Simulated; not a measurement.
Start from MgO in the rock salt structure (space group Fm-3m, No. 225; a = 4.254 Å).

Level of theory: PBE (PAW, spin-orbit coupling left out).

For the base:

The gap between the host's bands comes out as 4.46 eV. The gap character is direct at Γ.

One thing is altered: 0.385 holes added to each cell, a density of 2.0×10^22 cm⁻³, with a uniform compensating background at fixed cell and a 300 K Fermi–Dirac width.

### Question
What does the calculation give for the Fermi level from band edge after the change?

### Answer
The Fermi level relative to the doped band's edge (positive inside the band; to 0.05 eV) comes out as +0.40 eV.

### Question
Estimate the effect on the gap between the host's bands.

### Answer
The gap between the host's bands goes up by 0.73 eV, from 4.46 eV to 5.19 eV.

### Question
Predict the new gap character.

### Answer
The gap character remains direct at Γ.

Carriers are added with a uniform compensating background; total energy and stress of such cells depend on the potential's zero and are not compared; many-body gap narrowing is missing at this level. Gaps are read on the SCF mesh and a high-symmetry path. The runs are not spin-polarised, though holes this dense in the O 2p bands may favour a magnetic state. No symmetry-breaking start was tried, so stability is untested.
